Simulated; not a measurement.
zinc blende CdSe, (001) cell, strained to CdSe -1.0% (CdSe held in this type, which need not be the stable form; held in plane at the lattice of CdSe strained by -1 %): strain -0.99 and -0.99 % in plane, +1.34 % along the normal after relaxing.

```
CELL_PARAMETERS angstrom
      4.33784     0.00000     0.00000
      0.00000     4.33784     0.00000
      0.00000     0.00000     6.27931
ATOMIC_POSITIONS crystal
  Cd 0.00000 0.00000 0.00000
  Se 0.50000 0.00000 0.25000
  Cd 0.50000 0.50000 0.50000
  Se 0.00000 0.50000 0.75000
```

Levels used, each named beside its values: PBE (plane waves to 420 eV, PAW); r2SCAN (plane waves to 500 eV, PAW); PBE with spin-orbit coupling (plane waves to 420 eV, PAW); HSE06 (plane waves to 420 eV, PAW); HSE06 with spin-orbit coupling (plane waves to 420 eV, PAW). Geometries and values that name no level are of the first. Values not marked SOC have no spin–orbit coupling; PBE gaps are too small against experiment. Its k-point mesh 7×7×5, Fermi–Dirac width 0.01 eV. HSE06 ran on meshes of its own (5×5×3, 4×4×3); its edges and gaps are taken over the mesh and over extra points off it, mostly where PBE has its edges.

All levels ran on one geometry.

```json
[
 {"level": "PBE", "mesh": "7×7×5", "gap (eV)": "0.48", "valence edge over the mean potential (eV)": "0.42", "conduction edge (eV)": "0.90"},
 {"level": "r2SCAN", "mesh": "7×7×5", "gap (eV)": "0.96", "valence edge over the mean potential (eV)": "0.12", "conduction edge (eV)": "1.08"},
 {"level": "HSE06", "mesh": "5×5×3", "gap (eV)": "___", "valence edge over the mean potential (eV)": "___", "conduction edge (eV)": "___"},
 {"level": "PBE+SOC", "mesh": "7×7×5", "gap (eV)": "0.36", "valence edge over the mean potential (eV)": "0.53", "conduction edge (eV)": "0.90"},
 {"level": "HSE06+SOC", "mesh": "4×4×3", "gap (eV)": "___", "valence edge over the mean potential (eV)": "___", "conduction edge (eV)": "___"}
]
```

Task: Some entries are withheld; supply them.

Result: 
- HSE06, gap (eV): 1.40
- HSE06, valence edge over the mean potential (eV): -0.16
- HSE06, conduction edge (eV): 1.24
- HSE06+SOC, gap (eV): 1.27
- HSE06+SOC, valence edge over the mean potential (eV): -0.02
- HSE06+SOC, conduction edge (eV): 1.25
